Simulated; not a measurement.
**Response to strain in Na2Te**

Base system: Na$_{2}$Te in the anti-fluorite structure (space group Fm-3m, No. 225; a = 7.246 Å). Axes: x, y, z lie along the cube axes.

Strains are applied to the cell and any free atomic positions relax; under biaxial strain the out-of-plane vector relaxes too.

Calculations: PBEsol (plane waves to 420 eV, PAW, spin-orbit coupling left out).

Notes on the quantities. energy relative to the base: free energy F.

```json
[
 {"biaxial strain, plane normal [001], relaxed out of plane (%)": "0", "energy relative to the base (meV/atom)": "0.0"},
 {"biaxial strain, plane normal [001], relaxed out of plane (%)": "0.5", "energy relative to the base (meV/atom)": "0.2"},
 {"biaxial strain, plane normal [001], relaxed out of plane (%)": "1", "energy relative to the base (meV/atom)": "0.7"},
 {"biaxial strain, plane normal [001], relaxed out of plane (%)": "1.5", "energy relative to the base (meV/atom)": "?"},
 {"biaxial strain, plane normal [001], relaxed out of plane (%)": "2", "energy relative to the base (meV/atom)": "2.9"},
 {"biaxial strain, plane normal [001], relaxed out of plane (%)": "2.5", "energy relative to the base (meV/atom)": "4.5"},
 {"biaxial strain, plane normal [001], relaxed out of plane (%)": "3", "energy relative to the base (meV/atom)": "6.4"}
]
```

**Question.** Fit ΔE = Aε² + Bε³ (ε in %) to the rows shown and predict the withheld row.

**Answer.** Least squares on the printed values gives A = 0.747 and B = -0.012 meV/atom (largest residual 0.0 meV/atom); this predicts 1.6 meV/atom, and the run gives 1.6 meV/atom, in agreement.

No phonon test of stability was made.

The program is a code for electronic structure.
